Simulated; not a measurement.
Take Ni in the fcc (Cu type) structure (space group Fm-3m, No. 225; a = 3.463 Å; ferromagnetic) as the base.

The other end (x = 1) is Cu in the fcc (Cu type) structure (space group Fm-3m, No. 225): 11.32 Å³/atom, gap zero.

Calculations: unnamed code, PBEsol, PAW, cutoff 420 eV, without spin-orbit coupling.

Before the change:

```
Quantity                         Value
-----------------------------  -------
Shortest interatomic distance  2.449 Å
```

The change: a fraction x = 0.5 of the Ni sites is given to Cu, ordered in a cell of 4 atoms (starting symmetry C2/m) and fully relaxed.

Starting cell:

```
CELL_PARAMETERS angstrom
      0.00000    -1.75700    -1.75700
     -1.75700    -1.75700     3.51401
     -3.51401     1.75700    -1.75700
ATOMIC_POSITIONS crystal
  Cu 0.00000 0.00000 0.00000
  Ni 0.50000 0.00000 0.50000
  Ni 0.75000 0.50000 0.25000
  Cu 0.25000 0.50000 0.75000
```

Question: How does this affect the mixing energy?

Answer: The mixing energy comes out as +0.03 eV/atom (to 0.01 eV only: unlike meshes or grids).

Question: What happens to the shortest interatomic distance?

Answer: The shortest interatomic distance falls by 0.016 Å, from 2.449 Å to 2.433 Å.

The magnetic state is the one reached from the starting moments; the real material's order can differ, and small cells can't hold many antiferromagnetic ones. Each cell is one ordered arrangement of few atoms, which overstates ordering effects compared with a random alloy. Stability against distortions was not tested. The ordered CuNi cell ends weakly ferromagnetic, with about 0.16 μB on each Ni, against 0.65 μB in the base. Spin-polarised in the final run: CuNi and base; the other runs are not.
